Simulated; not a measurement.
A run: GaAgS2 with a change (uniaxial strain ε_yy = +2.87 %); Kohn–Sham DFT with the PBEsol functional, run with PAW and 420 eV plane waves, without spin-orbit coupling.

Input:

Input:
```yaml
crystal:
  lattice:
    - [-2.8256522153, 2.9067484339, 5.2493928342]
    - [2.8256522153, -2.9067484339, 5.2493928342]
    - [2.8256522153, 2.9067484339, -5.2493928342]
  atoms:
    - { symbol: Ag, position: [0.75, 0.25, 0.5] }
    - { symbol: Ag, position: [0, 0, 0] }
    - { symbol: Ga, position: [0.25, 0.75, 0.5] }
    - { symbol: Ga, position: [0.5, 0.5, 0] }
    - { symbol: S, position: [0.1567321372, 0.125, 0.5317321372] }
    - { symbol: S, position: [0.5932678628, 0.625, 0.4682678628] }
    - { symbol: S, position: [0.375, 0.8432678628, 0.9682678628] }
    - { symbol: S, position: [0.875, 0.4067321372, 0.0317321372] }
basis: { ecutwfc: 420, ecutrho_ratio: 4, xc_grid: 2, fft_grid_basis: typed }
kpoints: { mp_grid: { grid: [8, 8, 8] } }
hamiltonian:
  xc: pbesol
  dispersion: none
  pseudopotentials: { kind: paw }
scf: { occupations: { method: fermi_dirac, width: 0.05 }, convergence: { dr2_threshold: 0.0000000008 } }
relax: { f_tol: 0.005, max_steps: 50 }
output: { forces: true, stress: true }
checkpoint: { write: state.ck, write_every: 1000 }
```

Output (explanatory and most iteration lines left out):

```
Relaxation: its limit of steps is 50 (relax.max_steps)
Pseudopotential: Ag, paw, valence charge 19
Pseudopotential: Ga, paw, valence charge 13
Pseudopotential: S, paw, valence charge 6
Crystal: 8 atoms, lattice volume = 172.463 Å³
Basis set: ecut = 420 eV, 3369 PW (Γ), exchange–correlation on 90×90×90 points (8 copies of the dense FFT grid, shifted against one another)
Bands: 53, of which v1, the nominal top of the filled ones, is band 44 counted from 1 (43 counted from 0)
Symmetry: 4 space group operations
Space group: I212121 (ITA 24), of the structure as read, at distance tolerance 5.6e-5 Å
k-points: 95 of 512 (time reversal used)
Functional: x = pbesol(κ = 0.804, μ = 0.12345679012345678), c = pbesol(β = 0.046)
SCF iter   1: F=—  HF=-26074.598422 eV  |F-HF|=—  |Δ(HF+E_count)|=         —  Δρ=5.72e-3  dr2=6.87e-2  ethr=1.77e-3  ⟨swp⟩=6.2  Hψ=18033  notcnv=0  defer=14
SCF iter   2: F=—  HF=-26074.582706 eV  |F-HF|=—  |Δ(HF+E_count)|=   1.57e-2  Δρ=1.88e-3  dr2=8.64e-3  ethr=7.81e-5  ⟨swp⟩=2.0  Hψ=8147  notcnv=0  defer=163
SCF 1 converged in 9 iterations: F = -26074.580911 eV  dr2 = 1.13e-10
relax step   1: F+E_penalty+E_count = -26074.58091112 eV  Δ(F+E_penalty+E_count) = +0.000e0 eV  max|allowed force component| = 1.019e-1 eV/Å  Δτ_max = 0.0000 Å  (9 SCF iters, accepted)
Crystal: 8 atoms, lattice volume = 172.463 Å³
SCF iter   1: F=—  HF=-26074.582838 eV  |F-HF|=—  |Δ(HF+E_count)|=         —  Δρ=7.32e-4  dr2=4.35e-4  ethr=4.88e-7  ⟨swp⟩=2.1  Hψ=14969  notcnv=0  defer=334
SCF iter   2: F=—  HF=-26074.582759 eV  |F-HF|=—  |Δ(HF+E_count)|=   7.87e-5  Δρ=3.75e-4  dr2=1.15e-4  ethr=4.88e-7  ⟨swp⟩=2.6  Hψ=8226  notcnv=0  defer=334
SCF 2 converged in 8 iterations: F = -26074.582807 eV  dr2 = 6.17e-10
relax step   2: F+E_penalty+E_count = -26074.58280668 eV  Δ(F+E_penalty+E_count) = -1.896e-3 eV  max|allowed force component| = 3.693e-2 eV/Å  Δτ_max = 0.0123 Å  (8 SCF iters, accepted)
Crystal: 8 atoms, lattice volume = 172.463 Å³
SCF iter   1: F=—  HF=-26074.583114 eV  |F-HF|=—  |Δ(HF+E_count)|=         —  Δρ=3.08e-4  dr2=9.83e-5  ethr=1.32e-6  ⟨swp⟩=3.5  Hψ=13426  notcnv=0  defer=334
SCF iter   2: F=—  HF=-26074.583108 eV  |F-HF|=—  |Δ(HF+E_count)|=   6.21e-6  Δρ=1.54e-4  dr2=2.38e-5  ethr=1.12e-7  ⟨swp⟩=2.3  Hψ=8687  notcnv=0  defer=334
SCF 3 converged in 8 iterations: F = -26074.583185 eV  dr2 = 8.53e-11
relax step   3: F+E_penalty+E_count = -26074.58318506 eV  Δ(F+E_penalty+E_count) = -3.784e-4 eV  max|allowed force component| = 1.363e-2 eV/Å  Δτ_max = 0.0063 Å  (8 SCF iters, accepted)
Crystal: 8 atoms, lattice volume = 172.463 Å³
SCF iter   1: F=—  HF=-26074.583199 eV  |F-HF|=—  |Δ(HF+E_count)|=         —  Δρ=1.59e-4  dr2=3.37e-5  ethr=7.76e-7  ⟨swp⟩=2.7  Hψ=11026  notcnv=0  defer=334
SCF iter   2: F=—  HF=-26074.583193 eV  |F-HF|=—  |Δ(HF+E_count)|=   6.11e-6  Δρ=8.57e-5  dr2=1.03e-5  ethr=3.83e-8  ⟨swp⟩=1.6  Hψ=5903  notcnv=0  defer=334
SCF 4 converged in 7 iterations: F = -26074.583259 eV  dr2 = 1.93e-10
relax step   4: F+E_penalty+E_count = -26074.58325907 eV  Δ(F+E_penalty+E_count) = -7.400e-5 eV  max|allowed force component| = 1.695e-2 eV/Å  Δτ_max = 0.0068 Å  (7 SCF iters, accepted)
Crystal: 8 atoms, lattice volume = 172.463 Å³
SCF iter   1: F=—  HF=-26074.583196 eV  |F-HF|=—  |Δ(HF+E_count)|=         —  Δρ=8.85e-5  dr2=5.45e-6  ethr=1.05e-8  ⟨swp⟩=3.2  Hψ=11219  notcnv=0  defer=334
SCF iter   2: F=—  HF=-26074.583285 eV  |F-HF|=—  |Δ(HF+E_count)|=   8.85e-5  Δρ=4.29e-5  dr2=1.30e-6  ethr=6.20e-9  ⟨swp⟩=2.4  Hψ=7139  notcnv=0  defer=334
SCF 5 converged in 6 iterations: F = -26074.583285 eV  dr2 = 2.53e-10
relax step   5: F+E_penalty+E_count = -26074.58328459 eV  Δ(F+E_penalty+E_count) = -2.552e-5 eV  max|allowed force component| = 4.836e-3 eV/Å  Δτ_max = 0.0010 Å  (6 SCF iters, accepted)
SCF converged after 6 iterations
Free energy (F): -26074.583285 eV
Internal energy: -26074.583283 eV  (E = F + TS)
E sigma→0 (E₀):  -26074.583284 eV
Entropy (-TS):   -0.000002 eV (-0.000 meV/atom)
Fermi energy:    7.631429 eV
--- Forces (eV/Å), atoms counted from 1 ---
  atom   1  Ag     0.00000000     0.00000000     0.00028532
  atom   2  Ag     0.00000000     0.00000000    -0.00028532
  atom   3  Ga     0.00000000     0.00000000    -0.00483586
  atom   4  Ga     0.00000000     0.00000000     0.00483586
  atom   5  S      0.00000000    -0.00373082     0.00000000
  atom   6  S     -0.00000000     0.00373082     0.00000000
  atom   7  S     -0.00052581    -0.00000000     0.00000000
  atom   8  S      0.00052581     0.00000000     0.00000000
--- Stress (GPa, compression-positive) ---
       -1.675812       0.000000       0.000000
        0.000000      -2.580196       0.000000
        0.000000       0.000000      -1.637153
  P = ⅓ Tr σ = -1.9644 GPa (-19.644 kbar)
--- Relaxed structure (5 steps of the walk, 5 accepted, 0 SCFs on fresh bases) ---
  atoms:
    - { symbol: Ag, position: [0.7520747331924182, 0.2520747331924182, 0.5] }
    - { symbol: Ag, position: [-0.002074733192418145, -0.002074733192418145, 0.0] }
    - { symbol: Ga, position: [0.24899246304325987, 0.7489924630432598, 0.49999999999999994] }
    - { symbol: Ga, position: [0.50100753695674, 0.50100753695674, 0.0] }
    - { symbol: S, position: [0.1597459821603155, 0.125, 0.5347459821603155] }
    - { symbol: S, position: [0.5902540178396847, 0.625, 0.46525401783968456] }
    - { symbol: S, position: [0.37500000000000006, 0.8434135517977434, 0.9684135517977435] }
    - { symbol: S, position: [0.875, 0.40658644820225665, 0.03158644820225673] }
```

No phonon test of stability was made. The cell was made from GaAgS₂ in the chalcopyrite structure (space group I-42d, No. 122) by this change: uniaxial strain ε_yy = +2.87 %.
